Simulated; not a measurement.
A self-consistent single point of Rb₂S (P1, 3 atoms in the cell) with the unnamed code.

Method: PBEsol, PAW files made with PBE (plane waves; the unnamed code).

The change in words: atoms moved at random. Reference geometry:
```
Rb2S
1.0
    0.00000     3.82216     3.82216
    3.82216     0.00000     3.82216
    3.82216     3.82216     0.00000
Rb S
2 1
Direct
  0.75000   0.75000   0.75000
  0.25000   0.25000   0.25000
  0.00000   0.00000   0.00000
```

Reference input (self-consistent single point, DFT, PBEsol, plane waves, PAW files made with PBE): basis.ecutwfc = 420 eV; kpoints.mp_grid.grid = 5 5 5; hamiltonian.xc = pbesol; hamiltonian.pseudopotentials = {kind: paw} (the program's default PAW files); scf.occupations.method = fermi_dirac; scf.occupations.width = 0.05 eV. This run's input differs from it in these lines:

Unnamed-code input:
```diff
@@ -7,5 +7,5 @@
   atoms:
-    - { symbol: Rb, position: [0.75000000, 0.75000000, 0.75000000] }
-    - { symbol: Rb, position: [0.25000000, 0.25000000, 0.25000000] }
-    - { symbol: S, position: [0.00000000, 0.00000000, 0.00000000] }
+    - { symbol: Rb, position: [0.74232500, 0.74746500, 0.75168900] }
+    - { symbol: Rb, position: [0.24319100, 0.24911600, 0.25061900] }
+    - { symbol: S, position: [0.01448500, 0.00342000, -0.00230800] }
 basis:
```

The program printed (abridged):

```
SCF iter   1: F=—  HF=-7322.074546 eV  |F-HF|=—  |Δ(HF+E_count)|=         —  Δρ=1.69e-2  dr2=5.20e-1  ethr=3.10e-3  ⟨swp⟩=8.0  Hψ=6080  notcnv=0
all-band conjugate gradients solve this SCF's bands
preconditioner: auto → none
SCF iter   2: F=—  HF=-7321.972536 eV  |F-HF|=—  |Δ(HF+E_count)|=   1.02e-1  Δρ=6.78e-3  dr2=8.47e-2  ethr=2.17e-3  ⟨swp⟩=2.9  Hψ=2065  notcnv=0
   [... lines left out ...]
SCF iter   5: F=—  HF=-7321.986401 eV  |F-HF|=—  |Δ(HF+E_count)|=   8.55e-5  Δρ=1.48e-4  dr2=2.07e-5  ethr=2.88e-6  ⟨swp⟩=2.0  Hψ=1243  notcnv=0
SCF iter   6: F=—  HF=-7321.986470 eV  |F-HF|=—  |Δ(HF+E_count)|=   6.90e-5  Δρ=2.95e-5  dr2=1.58e-6  ethr=8.61e-8  ⟨swp⟩=2.0  Hψ=1635  notcnv=0
SCF iter   7: F=—  HF=-7321.986471 eV  |F-HF|=—  |Δ(HF+E_count)|=   5.49e-7  Δρ=1.04e-5  dr2=1.58e-7  ethr=6.59e-9  ⟨swp⟩=2.6  Hψ=1634  notcnv=0
SCF iter   8: F=-7321.986471 eV  HF=-7321.986471 eV  |F-HF|=1.88e-9  |Δ(HF+E_count)|=   7.87e-8  Δρ=2.85e-6  dr2=2.91e-8  ethr=4.17e-10  ⟨swp⟩=7.1  Hψ=5267  notcnv=0
SCF 1 converged in 8 iterations: F = -7321.986471 eV  dr2 = 2.91e-8
Free energy (F): -7321.986471 eV
Internal energy: -7321.986471 eV  (E = F + TS)
E sigma→0 (E₀):  -7321.986471 eV
Fermi energy:    4.537691 eV
--- Forces (eV/Å), atoms counted from 1 ---
  atom   1  Rb    -0.01342050     0.07531559     0.12301588
  atom   2  Rb     0.02605605     0.08082035     0.10471798
  atom   3  S     -0.01263478    -0.15613108    -0.22772602
--- Stress (GPa, compression-positive) ---
        0.317531      -0.017634       0.007880
       -0.017634       0.292027       0.066913
        0.007880       0.066913       0.263126
  P = ⅓ Tr σ = 0.2909 GPa (2.909 kbar)
  The stress holds the Pulay correction. Without it, at fixed plane waves, as pw.x and ABINIT print it: P = 0.2869 GPa
```

The run converged in 8 iterations. Against the reference run the free energy goes up by 5.7 meV/atom, the pressure moves little (0.21 to 0.29 GPa), the largest force goes from 0.000 to 0.276 eV/Å and the gap on the mesh goes from 2.058 to 2.042 eV.

The starting cell comes from a database of computed structures (which also holds hypothetical and non-ambient phases and stackings), without a prior relaxation at this level. Its lattice was rescaled by a random factor within 2.5 % of one. For this run, on top of that: atoms moved at random. The unnamed code's pressure includes its estimate of the finite-basis (Pulay) stress.
